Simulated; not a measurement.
```yaml
crystal:
  lattice:
    - [4.39963, 0.00000, 0.00000]
    - [0.00000, 6.20110, 0.00000]
    - [0.00000, 0.00000, 26.18503]
  atoms:
    - { symbol: Zn, position: [0.00000, 0.97308, 0.99905] }
    - { symbol: Te, position: [0.50000, 0.22001, 0.00057] }
    - { symbol: Zn, position: [0.50000, 0.47240, 0.08282] }
    - { symbol: Te, position: [0.00000, 0.72112, 0.08282] }
    - { symbol: Zn, position: [0.00000, 0.97308, 0.16659] }
    - { symbol: Te, position: [0.50000, 0.22001, 0.16507] }
    - { symbol: Cd, position: [0.50000, 0.50844, 0.24967] }
    - { symbol: Se, position: [0.00000, 0.75863, 0.24727] }
    - { symbol: Cd, position: [0.00000, 0.01054, 0.33128] }
    - { symbol: Se, position: [0.50000, 0.25876, 0.33324] }
    - { symbol: Cd, position: [0.50000, 0.51091, 0.41642] }
    - { symbol: Se, position: [0.00000, 0.75976, 0.41525] }
    - { symbol: Cd, position: [0.00000, 0.00971, 0.49906] }
    - { symbol: Se, position: [0.50000, 0.25859, 0.49952] }
    - { symbol: Cd, position: [0.50000, 0.51036, 0.58282] }
    - { symbol: Se, position: [0.00000, 0.75925, 0.58282] }
    - { symbol: Cd, position: [0.00000, 0.00971, 0.66657] }
    - { symbol: Se, position: [0.50000, 0.25859, 0.66612] }
    - { symbol: Cd, position: [0.50000, 0.51091, 0.74921] }
    - { symbol: Se, position: [0.00000, 0.75976, 0.75039] }
    - { symbol: Cd, position: [0.00000, 0.01054, 0.83435] }
    - { symbol: Se, position: [0.50000, 0.25876, 0.83240] }
    - { symbol: Cd, position: [0.50000, 0.50844, 0.91597] }
    - { symbol: Se, position: [0.00000, 0.75863, 0.91836] }
```

The numbers are results of PBE (plane waves to 420 eV, PAW), not measurements. Scalar-relativistic, without spin–orbit coupling; with elements this heavy it can move edges by tenths of an eV. Its k-point mesh 6×4×1, Fermi–Dirac width 0.01 eV.

Question: This cell holds two materials in layers. Name them, and give its gap.

Answer: A (110) superlattice of 3 layers of ZnTe and 9 of CdSe (both in the zinc blende type), in-plane lattice that of GaSb; the cell holds Zn3Te3Cd9Se9 (CdSe held in this type, which need not be the stable form); the substrate's cell, relaxed on its own mesh, departs from cubic by 0.3 %.
- strain of bulk CdSe held on this lattice, in plane and along the normal: +0.42 and +0.08 %, then -0.24 %
- PBE gap of the superlattice over the mesh and listed points off it: 0.31 eV
